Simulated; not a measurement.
```
CELL_PARAMETERS angstrom
     12.37129     0.00008     0.02735
     -2.47389     7.42197    -0.14030
      1.49917    -1.69193    23.26558
ATOMIC_POSITIONS crystal
  Ge 0.32672 0.64585 0.13686
  Ge 0.65724 0.33015 0.13998
  Ge 0.00133 0.01220 0.14343
  Si 0.33015 0.18023 0.15685
  Si 0.66037 0.82736 0.13515
  Si 0.99447 0.49609 0.13277
  B  0.43670 0.43592 0.03727
  B  0.82663 0.08284 0.02302
  B  0.23621 0.87612 0.04711
  Si 0.24697 0.34939 0.04868
  Si 0.41460 0.96333 0.05439
  Si 0.83734 0.61874 0.04051
  Si 0.48245 0.26827 0.08960
  Si 0.84159 0.92397 0.08088
  Si 0.16337 0.60667 0.06816
  Si 0.18319 0.06885 0.09214
  Si 0.50156 0.72723 0.07050
  Si 0.82237 0.34406 0.07521
  Ge 0.31566 0.73960 0.38149
  Ge 0.64233 0.40088 0.37964
  Ge 0.97817 0.07045 0.37802
  Si 0.31503 0.24291 0.37886
  Si 0.64657 0.91326 0.38095
  Si 0.97533 0.54997 0.37465
  Si 0.32315 0.44198 0.20854
  Si 0.64895 0.08590 0.19710
  Si 0.98493 0.75651 0.19740
  Si 0.32744 0.92416 0.20087
  Si 0.66366 0.60778 0.19804
  Si 0.99906 0.28598 0.19977
  Ge 0.49508 0.54257 0.26122
  Ge 0.81736 0.20215 0.25489
  Ge 0.15092 0.86000 0.25870
  Si 0.15326 0.37522 0.26350
  Si 0.48579 0.02381 0.26068
  Si 0.82009 0.70561 0.25980
  Si 0.48148 0.29457 0.31779
  Si 0.81361 0.97258 0.31820
  Si 0.14908 0.63406 0.32196
  Si 0.15245 0.13871 0.31914
  Si 0.48810 0.80600 0.32206
  Si 0.81297 0.46715 0.31701
  B  0.28837 0.88052 0.59775
  B  0.64062 0.55607 0.59896
  B  0.96369 0.03412 0.59194
  Si 0.26849 0.14035 0.59835
  Si 0.65864 0.83492 0.59958
  Si 0.96667 0.76363 0.59030
  Si 0.30627 0.50258 0.44246
  Si 0.63921 0.17327 0.44348
  Si 0.97016 0.81295 0.42829
  Si 0.32256 0.02028 0.43813
  Si 0.63312 0.67327 0.43716
  Si 0.97562 0.33882 0.44166
  Ge 0.46799 0.62988 0.50543
  Ge 0.80371 0.26423 0.50414
  Ge 0.13769 0.92172 0.48315
  Si 0.13659 0.43052 0.50253
  Si 0.47338 0.13334 0.50609
  Si 0.80333 0.75251 0.48524
  Si 0.47837 0.41228 0.57013
  Si 0.82683 0.00935 0.54826
  Si 0.14791 0.71960 0.55430
  Si 0.10539 0.15627 0.54818
  Si 0.45640 0.90931 0.57056
  Si 0.78918 0.54593 0.55552
  Mo 0.35745 0.42315 0.67168
  Mo 0.76910 0.64311 0.67244
  Mo 0.14722 0.83029 0.67090
  Mo 0.56227 0.02670 0.67260
  Mo 0.95857 0.23622 0.67995
  Mo 0.15290 0.36546 0.77153
  Mo 0.55471 0.56122 0.76816
  Mo 0.95110 0.76526 0.77404
  Mo 0.35099 0.95805 0.76659
  Mo 0.75223 0.16602 0.77310
  Mo 0.94793 0.29530 0.87147
  Mo 0.34733 0.48759 0.86450
  Mo 0.74274 0.69206 0.87026
  Mo 0.14664 0.89205 0.86724
  Mo 0.54366 0.08894 0.86618
  Mo 0.73317 0.21609 0.96534
  Mo 0.14789 0.42506 0.96475
  Mo 0.53193 0.61581 0.96343
  Mo 0.94914 0.82836 0.96603
  Mo 0.33865 0.01059 0.95942
  Si 0.38392 0.11438 0.67545
  Si 0.76408 0.29700 0.67097
  Si 0.15441 0.49135 0.66956
  Si 0.53469 0.69069 0.67703
  Si 0.95773 0.91640 0.68054
  Si 0.57285 0.37301 0.66685
  Si 0.95760 0.56710 0.67946
  Si 0.34717 0.76003 0.66592
  Si 0.77163 0.98559 0.67958
  Si 0.14519 0.17111 0.67856
  Si 0.15327 0.02630 0.77092
  Si 0.55583 0.22861 0.76910
  Si 0.95239 0.43306 0.77480
  Si 0.34954 0.62513 0.76783
  Si 0.75090 0.82720 0.77229
  Si 0.35121 0.29673 0.76778
  Si 0.75368 0.49920 0.77003
  Si 0.15068 0.69691 0.76842
  Si 0.55446 0.90024 0.76983
  Si 0.95225 0.10435 0.77526
  Si 0.94483 0.95940 0.87267
  Si 0.34630 0.15119 0.86396
  Si 0.74583 0.35905 0.87125
  Si 0.14829 0.56044 0.86910
  Si 0.54325 0.75425 0.86666
  Si 0.14666 0.22525 0.86799
  Si 0.54508 0.42183 0.86771
  Si 0.94538 0.63040 0.87246
  Si 0.34558 0.82462 0.86581
  Si 0.74606 0.02885 0.87150
  Si 0.72211 0.87684 0.96844
  Si 0.14009 0.08143 0.96595
  Si 0.53670 0.27559 0.97028
  Si 0.95488 0.49510 0.96802
  Si 0.33927 0.67955 0.95862
  Si 0.96147 0.17059 0.96893
  Si 0.34489 0.34342 0.95760
  Si 0.71309 0.53882 0.96671
  Si 0.14005 0.76185 0.97277
  Si 0.54005 0.95604 0.96525
```

The first 66 atoms are the substrate (Si6Ge2), the rest the film (MoSi2).

All values below come from PBE (plane waves to 420 eV, PAW). No spin–orbit coupling; the runs are not spin-polarised; PBE gaps are too small against experiment. Its k-point mesh 2×4×1, Fermi–Dirac width 0.05 eV.

Task: Describe the bonding at the interfaces and give the barriers.

Result: A periodic stack without vacuum, tetragonal MoSi2 (1 1 0) on Si0.75Ge0.25, ordered (0 0 1), B on 3 of 6 substrate sites at each interface (film strained to the substrate, started from cuts of the bulks and a machine-learned relaxation; slabs Ge12Si48B6 and Mo20Si40, which can lie off the formulas): substrate slab Ge12Si48B6, film Mo20Si40, surface cells [[-1, 2], [-1, -1]] and [[1, 3], [-2, -1]], film strained by -0.6 and +3.2 %, outermost planes GeSi/GeSi and MoSi/MoSi as cut, which need not be the usual terminations and can put a slab off its formula.
- interface area = 91.8 Å²
- period = 23.23 Å
- heights between the nearest atoms of the two slabs at the two interfaces = 1.54 and 1.17 Å
- Mo–Si contacts across the interfaces within 1.22 times the sum of covalent radii = 17, mean 2.77 Å
- Si–Si contacts across the interfaces within 1.22 times the sum of covalent radii = 12, mean 2.48 Å
- B–Si contacts across the interfaces within 1.22 times the sum of covalent radii = 7, mean 2.16 Å
- B–Mo contacts across the interfaces within 1.22 times the sum of covalent radii = 6, mean 2.38 Å
- hole barrier (PBE) = 0.12 eV
- electron barrier (PBE) = 0.27 eV
